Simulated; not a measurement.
Start of a relaxation of (SrHfO3)4/(KNbO3)4 cubic perovskite (001) superlattice on SrHfO3 (SrHfO3 and KNbO3 held in this type, which need not be the stable form; untilted, as the cell's symmetry holds it, where a distortion can lie lower):

```
CELL_PARAMETERS angstrom
      4.15038     0.00000     0.00000
      0.00000     4.15038     0.00000
      0.00000     0.00000    32.65766
ATOMIC_POSITIONS crystal
  Sr 0.00000 0.00000 0.00000
  O  0.50000 0.50000 0.00000
  Hf 0.50000 0.50000 0.06354
  O  0.50000 0.00000 0.06354
  O  0.00000 0.50000 0.06354
  Sr 0.00000 0.00000 0.12709
  O  0.50000 0.50000 0.12709
  Hf 0.50000 0.50000 0.19063
  O  0.50000 0.00000 0.19063
  O  0.00000 0.50000 0.19063
  Sr 0.00000 0.00000 0.25418
  O  0.50000 0.50000 0.25418
  Hf 0.50000 0.50000 0.31772
  O  0.50000 0.00000 0.31772
  O  0.00000 0.50000 0.31772
  Sr 0.00000 0.00000 0.38126
  O  0.50000 0.50000 0.38126
  Hf 0.50000 0.50000 0.44481
  O  0.50000 0.00000 0.44481
  O  0.00000 0.50000 0.44481
  K  0.00000 0.00000 0.50731
  O  0.50000 0.50000 0.50731
  Nb 0.50000 0.50000 0.56876
  O  0.50000 0.00000 0.56876
  O  0.00000 0.50000 0.56876
  K  0.00000 0.00000 0.63022
  O  0.50000 0.50000 0.63022
  Nb 0.50000 0.50000 0.69167
  O  0.50000 0.00000 0.69167
  O  0.00000 0.50000 0.69167
  K  0.00000 0.00000 0.75313
  O  0.50000 0.50000 0.75313
  Nb 0.50000 0.50000 0.81459
  O  0.50000 0.00000 0.81459
  O  0.00000 0.50000 0.81459
  K  0.00000 0.00000 0.87604
  O  0.50000 0.50000 0.87604
  Nb 0.50000 0.50000 0.93750
  O  0.50000 0.00000 0.93750
  O  0.00000 0.50000 0.93750
```

The numbers are results of PBE (plane waves to 420 eV, PAW), not measurements. No spin–orbit coupling; the runs are not spin-polarised. Its k-point mesh 9×9×1, Fermi–Dirac width 0.05 eV.

Held fixed: cell quantities a, b, angles; free forces relaxed under 0.02 eV/Å.

**Question.** What does it relax into, and how much energy is released?

**Answer.** The energy falls by 1.291 eV, and the end has space group P4mm, which the start had and the run cannot lower.

```
CELL_PARAMETERS angstrom
      4.15038     0.00000     0.00000
      0.00000     4.15038     0.00000
      0.00000     0.00000    32.67732
ATOMIC_POSITIONS crystal
  Sr 0.00000 0.00000 0.00151
  O  0.50000 0.50000 0.99714
  Hf 0.50000 0.50000 0.06312
  O  0.50000 0.00000 0.05860
  O  0.00000 0.50000 0.05860
  Sr 0.00000 0.00000 0.13110
  O  0.50000 0.50000 0.12495
  Hf 0.50000 0.50000 0.19049
  O  0.50000 0.00000 0.18635
  O  0.00000 0.50000 0.18635
  Sr 0.00000 0.00000 0.25920
  O  0.50000 0.50000 0.25263
  Hf 0.50000 0.50000 0.31805
  O  0.50000 0.00000 0.31399
  O  0.00000 0.50000 0.31399
  Sr 0.00000 0.00000 0.38726
  O  0.50000 0.50000 0.38034
  Hf 0.50000 0.50000 0.44467
  O  0.50000 0.00000 0.44019
  O  0.00000 0.50000 0.44019
  K  0.00000 0.00000 0.50857
  O  0.50000 0.50000 0.51034
  Nb 0.50000 0.50000 0.56846
  O  0.50000 0.00000 0.57076
  O  0.00000 0.50000 0.57076
  K  0.00000 0.00000 0.63122
  O  0.50000 0.50000 0.63290
  Nb 0.50000 0.50000 0.69118
  O  0.50000 0.00000 0.69349
  O  0.00000 0.50000 0.69349
  K  0.00000 0.00000 0.75359
  O  0.50000 0.50000 0.75549
  Nb 0.50000 0.50000 0.81388
  O  0.50000 0.00000 0.81611
  O  0.00000 0.50000 0.81611
  K  0.00000 0.00000 0.87513
  O  0.50000 0.50000 0.87802
  Nb 0.50000 0.50000 0.93728
  O  0.50000 0.00000 0.94030
  O  0.00000 0.50000 0.94030
```
